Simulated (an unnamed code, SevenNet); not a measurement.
CsCl-type TlI (high-temperature phase): bulk modulus by level of theory

No measured value is used here.

```json
[
 {"level (code)": "SevenNet-0 (SevenNet)", "value (GPa)": "___", "cell (Å³/atom)": "38.25"},
 {"level (code)": "LDA (unnamed code)", "value (GPa)": "28.2", "cell (Å³/atom)": "33.54"},
 {"level (code)": "PBE (unnamed code)", "value (GPa)": "16.5", "cell (Å³/atom)": "39.35"},
 {"level (code)": "r²SCAN+SOC (unnamed code)", "value (GPa)": "20.4", "cell (Å³/atom)": "37.92"},
 {"level (code)": "HSE06 (unnamed code)", "value (GPa)": "17.1", "cell (Å³/atom)": "38.86"}
]
```

Problem. Fill in the missing entries.

Solution. 
- SevenNet-0 (SevenNet), value (GPa): 18.1

Density-functional levels without +SOC have no spin–orbit coupling. Each level is taken at its own relaxed cell. Cutoffs and k meshes differ between the levels. The unnamed code's density-functional and Hartree–Fock values are scalar-relativistic unless marked +SOC, with PAW data made under PBE.

Machine-learned potentials (SevenNet-0) are trained on DFT data, which may include these solids.

The unnamed code is a program for electronic structure.
